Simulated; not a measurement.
The reference is Re in the diamond structure (space group Fd-3m, No. 227; a = 5.651 Å; a hypothetical phase, not in the database extracts checked).

(Cell as relaxed with PBE.)

Levels (PAW): PBE (420 eV, no spin-orbit coupling); PBEsol (420 eV, no spin-orbit coupling).

Each level relaxes its own structure.

```tsv
base	PBE	PBEsol
volume per atom	22.56 Å³	21.88 Å³
lattice parameter a	565.1 pm	559.4 pm
band gap	zero	zero
```

Modification: a hydrostatic pressure of 0.7 GPa.

```tsv
quantity	PBE	PBEsol
lattice parameter a	564.4 pm	…
band gap	zero	…
```

Task: Predict the PBEsol column.

Result: 
- lattice parameter a, PBEsol: 558.7 pm
- band gap, PBEsol: zero

PBE's lattice parameter a lies 5.7 pm above PBEsol's (1.0 %); the two agree on the band gap. Neither level is exact; PBEsol is the comparison here, not a measurement.

Load acts through the strain it causes; cell and atoms are relaxed under it. Stability against distortions was not tested. All final runs are without spin polarisation.
